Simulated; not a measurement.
# Defect calculation: In vacancy + 3 H in bixbyite In2O3

Computed with PBE, PAW (plane waves to 420 eV). Cell and caveats: 80-site cell; 2×2×2 Γ-centred k-points; start: the In(1,6-fold) site; 3 H on the vacancy's neighbours; host gap 0.94 eV; no spin–orbit coupling; not converged in cell size; PBE's gap is too narrow, so levels and Fermi-level ranges are squeezed; flagged in the runs: a host whose relaxation on this sampling wasn't shown to rest, a strain field that reaches the edge of the cell, host ions not shown at rest.

Nearest neighbours after relaxation, in Å (lists cut short; two of the three H atoms shown): the eight nearest of the emptied site: H 1.25, H 1.26, H 1.40, O 2.16, O 2.17, O 2.32, O 2.33, O 2.34; of the H atom: O 0.98, H 1.90, H 2.10, O 2.27, O 2.57, In 2.57; of the H atom: O 0.98, H 1.90, O 2.30, H 2.31, O 2.52, In 2.53, O 2.60.

| charge | moment (μB) | point group | largest move off a lattice site (Å) | image correction with alignment (eV) |
|---|---|---|---|---|
| 0 | not spin-polarised | C1 | 0.14 | 0.00 |

Point groups are those of the whole cell at tolerances of 0.03 and 0.1 Å ("near" where only the looser one holds); none is given for unsettled states.

No formation energy was obtained for charge 0; only its relaxed structure is given.

Flagged in the runs: a host whose relaxation on this sampling wasn't shown to rest, a strain field that reaches the edge of the cell, host ions not shown at rest.
